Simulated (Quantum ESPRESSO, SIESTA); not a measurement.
A SIESTA input for a self-consistent single point of a sheet of CdI2 (3 atoms in the cell) (DFT, GGA PBE, numerical atomic orbitals DZP, PseudoDojo PBE standard norm-conserving potentials (rewritten from UPF to PSML)):

```
# files in the folder: Cd.psml I.psml (PseudoDojo PBE standard)
SystemName  CdI2
SystemLabel siesta

NumberOfAtoms                3
NumberOfSpecies              2
%block ChemicalSpeciesLabel
  1 48 Cd
  2 53 I
%endblock ChemicalSpeciesLabel
LatticeConstant              1.0 Bohr
%block LatticeVectors
     7.852189993    0.000000000    0.000000000
    -3.926094997    6.800196467    0.000000000
     0.000000000    0.000000000   32.970724439
%endblock LatticeVectors
AtomicCoordinatesFormat      Ang
%block AtomicCoordinatesAndAtomicSpecies
     0.023537130   -0.038622797    8.768290889  1
    -0.001456398    2.400741681   10.333074460  2
     2.055519267    1.236390116    7.069668651  2
%endblock AtomicCoordinatesAndAtomicSpecies

XC.functional                GGA
XC.authors                   PBE
PAO.BasisSize                DZP
PAO.EnergyShift              0.01 Ry
MeshCutoff                   300 Ry
%block kgrid.MonkhorstPack
    6   0   0  0.0
    0   6   0  0.0
    0   0   1  0.0
%endblock kgrid.MonkhorstPack
OccupationFunction           FD
ElectronicTemperature        0.1 eV

MaxSCFIterations             150
SCF.Mixer.Method             Pulay
SCF.Mixer.Weight             0.2
SCF.Mixer.History            6
SCF.DM.Tolerance             1.0E-05
Diag.ParallelOverK           true
WriteForces                  true
Charge.Mulliken              end
```

Q: Translate this input to Quantum ESPRESSO.

A: This is the input that was run; spellings and numerical settings could be chosen otherwise.

```fortran
&CONTROL
    calculation = 'scf'
    prefix = 'scf'
    outdir = './tmp'
    pseudo_dir = './'
    verbosity = 'high'
    tprnfor = .true.
    tstress = .true.
/
&SYSTEM
    ibrav = 0
    nat = 3
    ntyp = 2
    ecutwfc = 40
    ecutrho = 200
    occupations = 'smearing'
    smearing = 'fermi-dirac'
    degauss = 0.0073499
/
&ELECTRONS
    conv_thr = 1.0e-11
    mixing_beta = 0.5
/
ATOMIC_SPECIES
Cd   112.4140  cd_pbe_v1.uspp.F.UPF
I    126.9045  i_pbe_v1.uspp.F.UPF
CELL_PARAMETERS {angstrom}
   4.15520000     0.00000000     0.00000000
  -2.07760000     3.59850900     0.00000000
   0.00000000     0.00000000    17.44735600
ATOMIC_POSITIONS {angstrom}
Cd    0.02353713   -0.03862280    8.76829089
I    -0.00145640    2.40074168   10.33307446
I     2.05551927    1.23639012    7.06966865
K_POINTS {automatic}
6 6 1  0 0 0
```

Basis, cutoffs, solver keys and any potentials are the target program's own. This input uses DFT, PBE, plane waves, GBRV 1.5 ultrasoft (PBE) pseudopotentials.

The starting cell was generated: these elements placed on a structure prototype, without a prior relaxation; it need not be a known phase or ordering of this composition. Its atoms were displaced at random. For this run, on top of that: lattice scaled in the plane by 0.98.
